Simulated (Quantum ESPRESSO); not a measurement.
Output of a Quantum ESPRESSO run (abridged):

```
     G-vector sticks info
     --------------------
     sticks:   dense  smooth     PW     G-vecs:    dense   smooth      PW
     Sum        1281    1009    293                54239    38817    5923

     bravais-lattice index     =            6
     lattice parameter (alat)  =       8.9526  a.u.
     unit-cell volume          =    1135.9673 (a.u.)^3
     number of atoms/cell      =           12
     number of atomic types    =            2
     number of electrons       =        72.00
     number of Kohn-Sham states=           43
     kinetic-energy cutoff     =      40.0000  Ry
     charge density cutoff     =     200.0000  Ry
     scf convergence threshold =      1.0E-10
     mixing beta               =       0.7000
     number of iterations used =            8  plain     mixing
     Exchange-correlation= SLA  PW   PSX  PSC
                           (   1   4  10   8   0   0   0)

     crystal axes: (cart. coord. in units of alat)
               a(1) = (   1.000000   0.000000   0.000000 )
               a(2) = (   0.000000   1.000000   0.000000 )
               a(3) = (   0.000000   0.000000   1.583129 )

     reciprocal axes: (cart. coord. in units 2 pi/alat)
               b(1) = (  1.000000  0.000000  0.000000 )
               b(2) = (  0.000000  1.000000  0.000000 )
               b(3) = (  0.000000  0.000000  0.631660 )

     ./te_pbesol_v1.uspp.F.UPF
     Pseudo is Ultrasoft + core correction, Zval =  6.0
     Using radial grid of  891 points,  5 beta functions with:
     Q(r) pseudized with  6 coefficients,  rinner =    1.800   1.800   1.800
                                                       1.800   1.800

     ./o_pbesol_v1.2.uspp.F.UPF
     Pseudo is Ultrasoft + core correction, Zval =  6.0
     Using radial grid of  737 points,  5 beta functions with:
     Q(r) pseudized with  8 coefficients,  rinner =    0.900   0.900   0.900
                                                       0.900   0.900

     atomic species   valence    mass     pseudopotential
     Te                6.00   127.60000     Te( 1.00)
     O                 6.00    15.99900     O ( 1.00)

      8 Sym. Ops. (no inversion) found ( 6 have fractional translation)

   Cartesian axes

     site n.     atom                  positions (alat units)
         1        Te     tau(   1) = (   0.0268000   0.0268000   0.0000000  )
         2        Te     tau(   2) = (   0.4732000   0.5268000   0.3957823  )
         3        Te     tau(   3) = (   0.9732000   0.9732000   0.7915645  )
         4        Te     tau(   4) = (   0.5268000   0.4732000   1.1873468  )
         5        O      tau(   5) = (   0.1386000   0.2576000   0.2947786  )
         6        O      tau(   6) = (   0.2424000   0.6386000   0.6905609  )
         7        O      tau(   7) = (   0.8614000   0.7424000   1.0863432  )
         8        O      tau(   8) = (   0.7576000   0.3614000   1.4821254  )
         9        O      tau(   9) = (   0.6386000   0.2424000   0.8925682  )
        10        O      tau(  10) = (   0.7424000   0.8614000   0.4967859  )
        11        O      tau(  11) = (   0.3614000   0.7576000   0.1010036  )
        12        O      tau(  12) = (   0.2576000   0.1386000   1.2883504  )

     number of k points=    12  Marzari-Vanderbilt smearing, width (Ry)=  0.0073
                       cart. coord. in units 2pi/alat
        k(    1) = (   0.0000000   0.0000000   0.0000000), wk =   0.0266667
        k(    2) = (   0.0000000   0.0000000   0.2105535), wk =   0.0533333
        k(    3) = (   0.0000000   0.2000000   0.0000000), wk =   0.1066667
        k(    4) = (   0.0000000   0.2000000   0.2105535), wk =   0.2133333
        k(    5) = (   0.0000000   0.4000000   0.0000000), wk =   0.1066667
        k(    6) = (   0.0000000   0.4000000   0.2105535), wk =   0.2133333
        k(    7) = (   0.2000000   0.2000000   0.0000000), wk =   0.1066667
        k(    8) = (   0.2000000   0.2000000   0.2105535), wk =   0.2133333
        k(    9) = (   0.2000000   0.4000000   0.0000000), wk =   0.2133333
        k(   10) = (   0.2000000   0.4000000   0.2105535), wk =   0.4266667
        k(   11) = (   0.4000000   0.4000000   0.0000000), wk =   0.1066667
        k(   12) = (   0.4000000   0.4000000   0.2105535), wk =   0.2133333

     Dense  grid:    54239 G-vectors     FFT dimensions: (  48,  48,  64)

     Smooth grid:    38817 G-vectors     FFT dimensions: (  40,  40,  60)

     Initial potential from superposition of free atoms

     starting charge      71.9992, renormalised to      72.0000

     Self-consistent Calculation

     iteration #  1     ecut=    40.00 Ry     beta= 0.70
     Davidson diagonalization with overlap
     ethr =  1.00E-02,  avg # of iterations =  2.0

     total energy              =    -361.17033750 Ry
     estimated scf accuracy    <       3.82646838 Ry

     iteration #  2     ecut=    40.00 Ry     beta= 0.70
     Davidson diagonalization with overlap
     ethr =  5.31E-03,  avg # of iterations =  3.0

     total energy              =    -362.13637212 Ry
     estimated scf accuracy    <       5.05029538 Ry

     iteration #  3     ecut=    40.00 Ry     beta= 0.70
     Davidson diagonalization with overlap
     ethr =  5.31E-03,  avg # of iterations =  2.0

     total energy              =    -363.01361290 Ry
     estimated scf accuracy    <       0.02704046 Ry

   [... 7 blocks of this kind left out ...]

     iteration # 11     ecut=    40.00 Ry     beta= 0.70
     Davidson diagonalization with overlap
     ethr =  1.04E-11,  avg # of iterations =  2.3

     total energy              =    -363.03740887 Ry
     estimated scf accuracy    <          7.4E-10 Ry

     iteration # 12     ecut=    40.00 Ry     beta= 0.70
     Davidson diagonalization with overlap
     ethr =  1.03E-12,  avg # of iterations =  2.5

     End of self-consistent calculation

          k = 0.0000 0.0000 0.0000 (  4817 PWs)   bands (ev):

   -13.8421 -12.6352 -12.6352 -11.1556 -11.1013 -11.0931 -11.0931 -11.0238
    -5.6516  -4.0130  -4.0130  -0.6657   0.4451   0.4661   0.9807   0.9807
     1.4886   1.6699   2.1418   2.1418   3.1828   3.2340   3.2479   3.2479
     3.9013   4.1427   4.1427   4.3686   4.9531   5.0434   5.1473   5.1473
     5.6466   5.6466   5.7423   6.3244   9.9873  11.2335  11.3283  11.3283
    12.1880  12.1880  12.8047

          k = 0.0000 0.0000 0.2106 (  4856 PWs)   bands (ev):

   -13.6890 -13.2572 -11.9722 -11.4234 -11.1607 -11.1533 -10.9835 -10.9256
    -5.5229  -5.0147  -2.5906  -0.9659  -0.4446   0.1557   1.2047   1.5352
     1.8500   1.9759   2.0043   2.4567   2.7106   2.8351   3.2982   3.4782
     3.5751   3.8954   4.1332   4.2765   4.6412   4.7946   5.4685   5.5842
     5.6222   5.9542   6.0248   6.3374  10.2905  11.0484  11.2839  11.5618
    11.9116  12.0349  12.6081

   [... 10 blocks of this kind left out ...]

     the Fermi energy is     8.8109 ev

!    total energy              =    -363.03740887 Ry
     estimated scf accuracy    <          6.0E-13 Ry
     smearing contrib. (-TS)   =      -0.00000000 Ry
     internal energy E=F+TS    =    -363.03740887 Ry

     The total energy is F=E-TS. E is the sum of the following terms:
     one-electron contribution =     -89.59869825 Ry
     hartree contribution      =      90.86594918 Ry
     xc contribution           =    -115.68157641 Ry
     ewald contribution        =    -248.62308339 Ry

     convergence has been achieved in  12 iterations

     Forces acting on atoms (cartesian axes, Ry/au):

     atom    1 type  1   force =    -0.11332426   -0.11332426    0.00000000
     atom    2 type  1   force =     0.11332426   -0.11332426    0.00000000
     atom    3 type  1   force =     0.11332426    0.11332426   -0.00000000
     atom    4 type  1   force =    -0.11332426    0.11332426   -0.00000000
     atom    5 type  2   force =     0.00749056    0.04964082    0.08500446
     atom    6 type  2   force =    -0.04964082    0.00749056    0.08500446
     atom    7 type  2   force =    -0.00749056   -0.04964082    0.08500446
     atom    8 type  2   force =     0.04964082   -0.00749056    0.08500446
     atom    9 type  2   force =     0.00749056   -0.04964082   -0.08500446
     atom   10 type  2   force =    -0.04964082   -0.00749056   -0.08500446
     atom   11 type  2   force =    -0.00749056    0.04964082   -0.08500446
     atom   12 type  2   force =     0.04964082    0.00749056   -0.08500446

     Total force =     0.425097     Total SCF correction =     0.000001

          total   stress  (Ry/bohr**3)                   (kbar)     P=      219.32
   0.00127957   0.00000000   0.00000000          188.23        0.00        0.00
   0.00000000   0.00127957   0.00000000            0.00      188.23        0.00
   0.00000000   0.00000000   0.00191366            0.00        0.00      281.51

   JOB DONE.
```

### Question
What input produced this log?

### Answer
Other spellings and defaults could give the same log, and not every line can be read from it. The input that was run (DFT, PBEsol, plane waves, GBRV 1.5 ultrasoft (PBESOL) pseudopotentials):

```fortran
&CONTROL
  calculation = 'scf'
  prefix = 'run'
  outdir = './tmp/'
  pseudo_dir = './'
  tprnfor = .true.
  tstress = .true.
/
&SYSTEM
  ibrav = 6
  celldm(1) = 8.95261342
  celldm(3) = 1.5831290597
  nat = 12
  ntyp = 2
  ecutwfc = 40
  ecutrho = 200
  occupations = 'smearing'
  smearing = 'marzari-vanderbilt'
  degauss = 0.0073499
/
&ELECTRONS
  conv_thr = 1.0d-10
/
ATOMIC_SPECIES
Te   127.6000  te_pbesol_v1.uspp.F.UPF
O     15.9990  o_pbesol_v1.2.uspp.F.UPF
ATOMIC_POSITIONS {crystal}
Te    0.02680000    0.02680000    0.00000000
Te    0.47320000    0.52680000    0.25000000
Te    0.97320000    0.97320000    0.50000000
Te    0.52680000    0.47320000    0.75000000
O     0.13860000    0.25760000    0.18620000
O     0.24240000    0.63860000    0.43620000
O     0.86140000    0.74240000    0.68620000
O     0.75760000    0.36140000    0.93620000
O     0.63860000    0.24240000    0.56380000
O     0.74240000    0.86140000    0.31380000
O     0.36140000    0.75760000    0.06380000
O     0.25760000    0.13860000    0.81380000
K_POINTS {automatic}
5 5 3  0 0 0
```

The starting cell comes from a database of published, mostly measured structures (it also holds non-ambient and calculated ones), without a prior relaxation at this level. Its lattice was rescaled by a random factor within 2.5 % of one. With a pressure of about 22 GPa the cell is away from its equilibrium volume at this level. Forces in this geometry exceed 1 eV/Å.
